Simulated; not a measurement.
Output of an unnamed-code run (abridged):

```
WARN basis.ecutwfc = 420 eV, the default
WARN dft: RAYON_NUM_THREADS=1 ignored (pool sized by the plan → 1); use --threads N
Pseudopotentials: kind: paw
Pseudopotential: Li, paw, valence charge 3
Pseudopotential: Zn, paw, valence charge 12
Crystal: 4 atoms, lattice volume = 55.737 Å³
Basis set: ecut = 420 eV, 1067 PW (Γ), exchange–correlation on 60×60×60 points (8 copies of the dense FFT grid, shifted against one another)
Bands: 19, of which v1, the nominal top of the filled ones, is band 15 counted from 1 (14 counted from 0)
Symmetry: 48 space group operations
Space group: Fd-3m (ITA 227), of the structure as read, at distance tolerance 3.8e-5 Å
k-points: 29 of 512
PAW frozen core: Zn, regenerated for the run's functional, and the local potential with it
Initial density: superposition of atomic densities (chi_scale 0.1, normalization cell, long waves kept (reshape's long-wave potential 0.00 eV rms))
Initial wavefunctions: pseudopotential atomic-orbital guess
Eigensolver: davidson
Functional: x = pbesol(κ = 0.804, μ = 0.12345679012345678), c = pbesol(β = 0.046)
SCF iter   1: F=—  HF=-6969.748621 eV  |F-HF|=—  |Δ(HF+E_count)|=         —  Δρ=8.31e-2  dr2=3.87e0  ethr=3.10e-3  ⟨swp⟩=5.9  Hψ=2850  notcnv=0
all-band conjugate gradients solve this SCF's bands
preconditioner: auto → none
SCF iter   2: F=—  HF=-6969.256878 eV  |F-HF|=—  |Δ(HF+E_count)|=   4.92e-1  Δρ=7.70e-2  dr2=1.47e0  ethr=3.10e-3  ⟨swp⟩=3.9  Hψ=1437  notcnv=0  defer=14
SCF iter   3: F=—  HF=-6968.626030 eV  |F-HF|=—  |Δ(HF+E_count)|=   6.31e-1  Δρ=1.20e-2  dr2=2.80e-2  ethr=3.10e-3  ⟨swp⟩=2.1  Hψ=1263  notcnv=0  defer=12
SCF iter   4: F=—  HF=-6968.620827 eV  |F-HF|=—  |Δ(HF+E_count)|=   5.20e-3  Δρ=2.96e-3  dr2=1.98e-3  ethr=9.32e-5  ⟨swp⟩=2.0  Hψ=1256  notcnv=0  defer=14
SCF iter   5: F=—  HF=-6968.622770 eV  |F-HF|=—  |Δ(HF+E_count)|=   1.94e-3  Δρ=2.34e-3  dr2=1.93e-3  ethr=6.59e-6  ⟨swp⟩=2.0  Hψ=980  notcnv=0  defer=14
SCF iter   6: F=—  HF=-6968.622293 eV  |F-HF|=—  |Δ(HF+E_count)|=   4.77e-4  Δρ=6.39e-4  dr2=1.49e-4  ethr=6.44e-6  ⟨swp⟩=3.0  Hψ=953  notcnv=0  defer=14
SCF iter   7: F=—  HF=-6968.622253 eV  |F-HF|=—  |Δ(HF+E_count)|=   3.97e-5  Δρ=1.23e-5  dr2=4.53e-8  ethr=4.95e-7  ⟨swp⟩=2.0  Hψ=871  notcnv=0  defer=14
SCF iter   8: F=—  HF=-6968.622252 eV  |F-HF|=—  |Δ(HF+E_count)|=   1.01e-6  Δρ=4.90e-6  dr2=1.24e-8  ethr=1.51e-10  ⟨swp⟩=4.9  Hψ=2556  notcnv=0
SCF iter   9: F=-6968.622252 eV  HF=-6968.622252 eV  |F-HF|=4.97e-10  |Δ(HF+E_count)|=   3.70e-9  Δρ=1.02e-6  dr2=5.23e-10  ethr=4.14e-11  ⟨swp⟩=1.8  Hψ=1730  notcnv=0
the last iteration of the SCF fills more bands at one k-point than at another …
SCF 1 converged in 9 iterations: F = -6968.622252 eV  dr2 = 5.23e-10
SCF converged after 9 iterations
Free energy (F): -6968.622252 eV
Harris-Foulkes:  -6968.622252 eV  (|F-HF|=4.97e-10)
Internal energy: -6968.621950 eV  (E = F + TS)
E sigma→0 (E₀):  -6968.622101 eV
Entropy (-TS):   -0.000302 eV (-0.076 meV/atom)
Fermi energy:    6.742229 eV
--- Per-component energies (eV) ---
  E_band       = -136.659745
  E_kinetic    = 329.968933
  E_local      = -4288.666633  (includes V_loc(G=0)·N_el)
  E_nonlocal   = 1593.872806
  E_hartree    = 1609.200490
  E_xc         = -174.405626
  E_vxc        = -127.255384  (∫ρ·V_xc dr)
  E_paw        = -3759.524796  (= ΣΔE_a)
  E_vpaw       = -862.982216  (= ΣTr[D̂ρ^β])
  E_aug_tail   = 0.000017  (compensation charges beyond the density's cutoff)
  E_ewald      = -2280.661853
  E_core_change = 1.594712  (= ΣΔE_core)
  E_smearing   = -0.000302  (= −TS)
  E_closure    = 0.000000  (closes the sum)
  Σ components = -6968.622252   (vs F -6968.622252, Δ=0.00e0)
--- Forces (eV/Å), atoms counted from 1 ---
  atom   1  Li     0.00000000    -0.00000000     0.00000000
   [... zero for the other atoms too ...]
  max |Σ_I F_I| component: 6.48e-17 eV/Å
--- Stress (GPa, compression-positive) ---
       -0.329022       0.000000       0.000000
       -0.000000      -0.329022      -0.000000
       -0.000000       0.000000      -0.329022
  P = ⅓ Tr σ = -0.3290 GPa (-3.290 kbar)
  The stress holds the Pulay correction. Without it, at fixed plane waves, as pw.x and ABINIT print it: P = -0.3816 GPa
--- Band table (eV; the first three rows and the last of 29) ---
  k-point 0: bands = ["-38.4121", "-38.3448", "-1.0715", "-0.5369", "-0.5369", "-0.5369", "-0.5171", "-0.5171", "-0.0946", "-0.0946", "-0.0946", "0.1247", "0.1247", "10.3729", "10.3729", "10.3729", "10.4957", "10.4957", "10.4957"]
  k-point 1: bands = ["-38.4101", "-38.3466", "-0.9365", "-0.5747", "-0.5747", "-0.5296", "-0.4666", "-0.4666", "-0.0975", "-0.0975", "-0.0784", "0.1255", "0.1255", "8.0485", "9.5186", "9.5186", "11.2817", "11.5905", "11.5905"]
  k-point 2: bands = ["-38.4048", "-38.3517", "-0.6449", "-0.5899", "-0.5899", "-0.5074", "-0.4331", "-0.4331", "-0.0874", "-0.0874", "0.0835", "0.1229", "0.1229", "5.8088", "8.9422", "8.9422", "10.9561", "11.1579", "11.1579"]
  k-point 28: bands = ["-38.3780", "-38.3780", "-0.6343", "-0.6343", "-0.4289", "-0.4289", "-0.2562", "-0.2562", "-0.1774", "-0.1774", "0.1784", "0.1784", "2.7523", "2.7523", "5.2447", "5.2447", "11.8385", "11.8385", "13.4865"]
```

The structure:

```xyz
4
Lattice="0.0000 3.0318 3.0318 3.0318 0.0000 3.0318 3.0318 3.0318 0.0000" Properties=species:S:1:pos:R:3 pbc="T T T"
Li     1.5159     1.5159     1.5159
Li     0.0000     0.0000     0.0000
Zn     4.5477     4.5477     4.5477
Zn     3.0318     3.0318     3.0318
```

Problem. What input produced this log?

Solution. Other spellings and defaults could give the same log, and not every line can be read from it. The input that was run (DFT, PBEsol, plane waves, PAW files made with PBE):

Unnamed-code input:
```yaml
# LiZn
crystal:
  lattice:
    - [0.00000000, 3.03182500, 3.03182500]
    - [3.03182500, 0.00000000, 3.03182500]
    - [3.03182500, 3.03182500, 0.00000000]
  atoms:
    - { symbol: Li, position_ang: [1.51591250, 1.51591250, 1.51591250] }
    - { symbol: Li, position_ang: [0.00000000, 0.00000000, 0.00000000] }
    - { symbol: Zn, position_ang: [4.54773750, 4.54773750, 4.54773750] }
    - { symbol: Zn, position_ang: [3.03182500, 3.03182500, 3.03182500] }
kpoints:
  mp_grid:
    grid: [8, 8, 8]
hamiltonian:
  xc: pbesol
  pseudopotentials:
    paw: { folder: ./paw }
    kind: paw
scf:
  occupations:
    method: gaussian
    width: 0.05
output:
  forces: true
  eigenvalues: true
  stress: true
```

The starting cell comes from a database of computed structures (which also holds hypothetical and non-ambient phases and stackings), without a prior relaxation at this level. The unnamed code's pressure includes its estimate of the finite-basis (Pulay) stress.

The unnamed code is a quantum-chemistry and plane-wave program.
